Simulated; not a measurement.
Start from LiCl in the rock salt structure (space group Fm-3m, No. 225).

```
LiCl
1.0
    0.00000     2.53210     2.53210
    2.53210     0.00000     2.53210
    2.53210     2.53210     0.00000
Li Cl
1 1
Cartesian
  0.00000   0.00000   0.00000
  2.53210   2.53210   2.53210
```

Cartesian axes are those of the cell as printed.

Calculations: DFT with PBEsol, PAW potentials and a 420 eV plane-wave cutoff, without spin-orbit coupling.

Strains are applied to the cell and any free atomic positions relax; under biaxial strain the out-of-plane vector relaxes too.

One change was made to it. Results:

```json
[
 {"quantity": "electron mass", "base": "0.46 mₑ (at Γ)", "after": "0.44 mₑ out of plane, 0.47 mₑ in plane (at Γ)"},
 {"quantity": "pressure (mean of the normal stresses, compression positive)", "base": "0.00 GPa", "after": "1.40 GPa"},
 {"quantity": "volume per atom", "base": "16.23 Å³", "after": "15.70 Å³"}
]
```

Problem. Which change produced these results?
A. biaxial strain −0.50 %, plane normal [001], relaxed out of plane
B. biaxial strain +0.50 %, plane normal [001], relaxed out of plane
C. biaxial strain −2.50 %, plane normal [001], relaxed out of plane

Solution. C, biaxial strain −2.50 %, plane normal [001], relaxed out of plane. For comparison, the electron mass in the other runs: biaxial strain −0.50 %, plane normal [001], relaxed out of plane gives 0.46 mₑ (at Γ); biaxial strain +0.50 %, plane normal [001], relaxed out of plane gives 0.46 mₑ (at Γ).

The levels and masses belong to the bands next to the band gap. Masses are band curvatures over ±0.01 Å⁻¹ around the edge. Stability against distortions was not tested.
